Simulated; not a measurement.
The (10-10) face of hexagonal (lonsdaleite) Si can be cut between different planes. Symmetric, stoichiometric slabs relaxed in the 1x1 cell (24.5 Å²), with the two Si atoms of the top plane kept level by symmetry (no buckling): top plane 2 Si, 1.11 Å over the next in the ideal cut; top plane 2 Si, 2.22 Å over the next in the ideal cut.

All values below come from PBE (plane waves to 420 eV, PAW).

Rank these by surface energy (lowest first), as PBE gives it.

the cut with an outer spacing of 1.11 Å (1.22 J/m²), the cut with an outer spacing of 2.22 Å (2.40 J/m²)
